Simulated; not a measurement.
Results of PBE (PAW) for HgF (I4/mmm, No. 139; cell taken from a computed entry).

Settings: plane-wave cutoff 500 eV, scalar-relativistic PAW data made under PBE.

Computed at the level's own relaxed cell.

**Question.** Give the computed equilibrium volume per atom, equilibrium lattice constant a and lattice parameter c.

**Answer.** 
- equilibrium volume per atom: 20.64 Å³/atom
- equilibrium lattice constant a: 3.893 Å
- lattice parameter c: 10.896 Å

Note: the relaxation could not lower the start's symmetry, so the cell can be a saddle point above a distorted one.

Spin–orbit coupling is not included; it can shift volumes and moduli of such heavy elements.

The program is a first-principles code.
